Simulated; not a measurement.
Take SrO in the rock salt structure (space group Fm-3m, No. 225; a = 5.1951 Å) as the base. Axes: x, y, z lie along the cube axes.

Calculations: PBE (PAW, no spin-orbit coupling), earlier PAW set.

Before the change:

```
Quantity    Value
--------  -------
Band gap  3.33 eV
```

Perturbation: a free-standing slab of 4 layers (8 atoms, 2 a layer) is cut normal to the z axis, with 15 Å of vacuum and the in-plane cell held at bulk.

Task: What happens to the gap character, excess energy per area of both faces and band gap?

Result: The gap character is direct at Γ; the excess energy per area of both faces (slab less bulk energy over the cell's area: twice a surface energy) amounts to 1.01 J/m²; the band gap decreases by 0.91 eV to 2.42 eV.

The excess energy carries the mismatch between the slab's and the bulk's meshes. Stability against distortions was not tested. k-point labels follow each cell's own Brillouin zone.
